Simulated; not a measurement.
BiOF (P4/nmm, No. 129) was calculated with G0W0@PBEsol+SOC (plane waves, hard PAW, contour deformation, complete-basis limit, spin–orbit shift from PBEsol).

Settings: largest k mesh 6×6×4 (not extrapolated in the mesh).

Cell (measured lattice):

```cif
data_Bi2F2O2
_chemical_formula_sum 'Bi2 F2 O2'
_space_group_name_H-M_alt 'P4/nmm :1'
_space_group_IT_number 129
_space_group_name_Hall 'P 4ab 2ab -1ab'
_cell_length_a 3.75600
_cell_length_b 3.75600
_cell_length_c 6.23400
_cell_angle_alpha 90.000
_cell_angle_beta 90.000
_cell_angle_gamma 90.000
loop_
_space_group_symop_operation_xyz
  'x, y, z'
  '-y+1/2, x+1/2, z'
  '-x, -y, z'
  'y+1/2, -x+1/2, z'
  'x+1/2, -y+1/2, -z'
  '-y, -x, -z'
  '-x+1/2, y+1/2, -z'
  'y, x, -z'
  '-x+1/2, -y+1/2, -z'
  'y, -x, -z'
  'x+1/2, y+1/2, -z'
  '-y, x, -z'
  '-x, y, z'
  'y+1/2, x+1/2, z'
  'x, -y, z'
  '-y+1/2, -x+1/2, z'
loop_
_atom_site_label
_atom_site_type_symbol
_atom_site_symmetry_multiplicity
_atom_site_Wyckoff_symbol
_atom_site_fract_x
_atom_site_fract_y
_atom_site_fract_z
_atom_site_occupancy
Bi1 Bi 2 c 0.00000 0.50000 0.20770 1
F1 F 2 c 0.50000 0.00000 0.34760 1
O1 O 2 a 0.00000 0.00000 0.00000 1
```

### Question
Predict the band gap.

### Answer

- band gap = 4.31 eV

Note: filled d or f shells below the valence bands can shift G0W0 gaps through exchange with them, which wasn't tested here; spin–orbit coupling enters as the shift of the gap found with a semilocal functional; cell and atoms aren't relaxed at this level.

Static lattice: no zero-point or thermal effects.

The program is an electronic-structure code.
